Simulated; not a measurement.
## KNbO3: response to strain

Consider KNbO3 in the cubic perovskite structure (space group Pm-3m, No. 221; a = 3.9963 Å). Axes: x, y, z lie along the cube axes.

Strains are applied to the cell and any free atomic positions relax; under biaxial strain the out-of-plane vector relaxes too.

Method: Kohn–Sham DFT with the r2SCAN functional, run with PAW and 500 eV plane waves, no spin-orbit coupling, earlier PAW set.

Notes on the quantities. energy relative to the base: free energy F; pressure: mean of the normal stresses, compression positive.

```csv
change,energy relative to the base,pressure,space group,gap character
base,0 meV/atom,0.01 GPa,Pm-3m (No. 221),"indirect, R → Γ"
"biaxial strain −0.99 %, plane normal [001], relaxed out of plane",+3.8 meV/atom,3.32 GPa,P4/mmm (No. 123),"indirect, A → Γ"
"biaxial strain +0.66 %, plane normal [001], relaxed out of plane",+1.6 meV/atom,-2.01 GPa,P4/mmm (No. 123),"indirect, A → Γ"
"biaxial strain +1.98 %, plane normal [001], relaxed out of plane",+14 meV/atom,-5.58 GPa,P4/mmm (No. 123),"indirect, A → Γ"
"biaxial strain +1.19 %, plane normal [110], relaxed out of plane",+4.3 meV/atom,(withheld),Cmmm (No. 65),"indirect, T → Γ"
isotropic strain −1.17 %,(withheld),7.46 GPa,Pm-3m (No. 221),"indirect, R → Γ"
isotropic strain +1.50 %,+15 meV/atom,-7.89 GPa,Pm-3m (No. 221),"indirect, R → Γ"
isotropic strain +5.32 %,+165 meV/atom,(withheld),Pm-3m (No. 221),"indirect, R → Γ"
```

Fill in the withheld entries from the trend.


- biaxial strain +1.19 %, plane normal [110], relaxed out of plane, pressure: -2.97 GPa
- isotropic strain −1.17 %, energy relative to the base: +10 meV/atom
- isotropic strain +5.32 %, pressure: -21.38 GPa

No phonon test of stability was made. Many cubic perovskites are stable only at high temperature; tilts and polar distortions were not tested. This is not the structure that KNbO3 has at room temperature and ambient pressure. k-point labels follow each cell's own Brillouin zone.
